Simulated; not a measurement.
Start from Mg2Ge in the anti-fluorite structure (space group Fm-3m, No. 225; a = 6.3644 Å).

Modification: every lattice vector is shortened by 1.42 %; the atoms relax in the strained cell.

Levels (PAW): PBEsol (420 eV, scalar-relativistic without spin-orbit coupling); r2SCAN (500 eV, no spin-orbit coupling); HSE06 (420 eV, spin-orbit coupling left out).

At the geometry relaxed with PBEsol, these levels gave the following band gaps, in shuffled order: (a) zero, (b) 0.48 eV, (c) 0.40 eV.

Question: Match each gap to its level.

Answer: (a) PBEsol; (b) HSE06; (c) r2SCAN.

Single points use the geometry relaxed with PBEsol. The hybrid gap comes from the SCF mesh plus the semilocal run's edge points and a few special points and is an upper bound. No phonon test of stability was made. All final runs are without spin polarisation. Gaps under 0.05 eV, about the width of the smearing, are given as zero. The zero or small gap of Mg2Ge can change with the level of theory.
